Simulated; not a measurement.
Data:

```
MgS
1.0
    3.61655     0.00000     0.00000
    0.00000     3.61655     0.00000
    1.80827    -1.80827     2.65109
S Mg
1 1
Direct
  0.00000   0.00000   0.00000
  0.50000   0.50000   0.00000
```

No spin polarisation.

Method: Kohn–Sham DFT with the PBE functional, run with PAW and 420 eV plane waves, no spin-orbit coupling, earlier PAW set. Γ-centred 11×11×11 mesh, Fermi–Dirac width 0.05 eV.

Task: What is the computed band gap?

Result: 2.67 eV.

Task: Estimate the mean in-plane stress (compression positive).

Result: +4.0 GPa.

Task: What is the computed gap character?

Result: Indirect, Γ → X.

The cells carry an imposed strain or load. No phonon test of stability was made. The cell was made from MgS in the rock salt structure (space group Fm-3m, No. 225) by this change: biaxial strain −2.20 %, plane normal [001], relaxed out of plane.
